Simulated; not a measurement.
Subject: the energy of cell A over Sn (grey tin) and Ge (diamond). Reaction: 2 Sn (grey tin) + 6 Ge (diamond) → cell A. Negative: the products are lower in energy. The value is per atom of the right-hand side.

Cell A: a periodic stack of composition Sn2Ge6, 5.40 g/cm³, strained in plane, with a, b and their angle held at those of Ge (diamond, Fd-3m); spin state with PBE: run without spin, k-point mesh 12×12×4.
```
SnGe3
1.0
    4.07419     0.00000     0.00000
    0.00000     4.07419     0.00000
    0.00000     0.00000    12.46093
Ge Sn
6 2
Direct
  0.00000   0.00000   0.00116
  0.50000   0.00000   0.11695
  0.50000   0.50000   0.23321
  0.00000   0.50000   0.34924
  0.00000   0.00000   0.46551
  0.50000   0.00000   0.58130
  0.50000   0.50000   0.71404
  0.00000   0.50000   0.86842
```

Reference: Sn (grey tin, Fd-3m), 2 atoms in the cell, k-point mesh 16×16×16 on the run's own vectors. Conventional cell: a = 6.6589 Å, b = 6.6589 Å, c = 6.6589 Å, α = 90.00°, β = 90.00°, γ = 90.00°.

Reference: Ge (diamond, Fd-3m), 2 atoms in the cell, a perfect crystal on lattice vectors that match the other cells', k-point mesh 12×12×16 on the run's own vectors.

All numbers come from an electronic-structure code, plane waves with PAW, its PAW set soft_1, cutoff 420 eV, 500 eV for r2SCAN. The structures are at rest with PBE, within the held lattices; other levels are single points on them. Neutral cells; Fermi-Dirac smearing of at most 0.10 eV in the solids, energies taken to zero width. The lattices are those relaxed with PBE or held as stated, so at other levels the solids can be strained, which adds to the spread. A dispersion term (D3(BJ), or D4 for r2SCAN) was computed beside these levels and is taken off wherever the name lacks it. Static lattices, no vibrational contributions. Cells are local rest points, mostly with their start's symmetry. Spin-orbit coupling is left out. Values are for these cell sizes. Cell A has symmetry Pmma and got no random move, so less symmetric positions, which may lie lower, weren't tried.

Q: What is the computed value (r2SCAN)?

A: 70 meV/atom, for 2 Sn (grey tin) + 6 Ge (diamond) → cell A.

Q: How does the value move with the functional?

A: 
```
Method  value (meV/atom)  less r2SCAN
------  ----------------  -----------
PBE                   72            2
```

The levels span only 2 meV/atom, too little to tell them apart.
